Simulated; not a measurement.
## MgSe, pressure series

The parent structure is MgSe in the rock salt structure (space group Fm-3m, No. 225; a = 5.391 Å).

Cell and atoms are relaxed at each pressure.

Computed with LDA, scalar-relativistic without spin-orbit coupling.

Candidates:
(a) pressure −2 GPa
(b) pressure 30 GPa
(c) pressure 22.5 GPa
(d) pressure −1 GPa
(e) pressure 4.5 GPa

Base values:

```
Property    Value
--------  -------
Band gap  1.72 eV
```

Question: Order them by band gap, highest first.

Answer: (b) pressure 30 GPa (2.12 eV), (c) pressure 22.5 GPa (2.05 eV), (e) pressure 4.5 GPa (1.81 eV), (d) pressure −1 GPa (1.69 eV), (a) pressure −2 GPa (1.67 eV)

Load acts through the strain it causes; cell and atoms are relaxed under it. No phonon test of stability was made. Competing high-pressure phases were not computed.
